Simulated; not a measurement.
# A computed series for Pb: response to strain

Take Pb in the fcc (Cu type) structure (space group Fm-3m, No. 225; a = 5.040 Å; relaxed with 0.1 eV smearing) as the base. Axes: x, y, z lie along the cube axes.

Strains are applied to the cell and any free atomic positions relax; under biaxial strain the out-of-plane vector relaxes too.

All numbers come from PBE (plane waves to 420 eV, PAW, scalar-relativistic without spin-orbit coupling).

Candidates:
(a) biaxial strain −3.00 %, plane normal [001], relaxed out of plane
(b) biaxial strain −2.00 %, plane normal [001], relaxed out of plane
(c) biaxial strain +2.50 %, plane normal [001], relaxed out of plane

Order them by out-of-plane strain, lowest first.

(c) biaxial strain +2.50 %, plane normal [001], relaxed out of plane (-3.71 %), (b) biaxial strain −2.00 %, plane normal [001], relaxed out of plane (+3.09 %), (a) biaxial strain −3.00 %, plane normal [001], relaxed out of plane (+4.59 %)

Stability against distortions was not tested.

The program is a code for electronic structure.
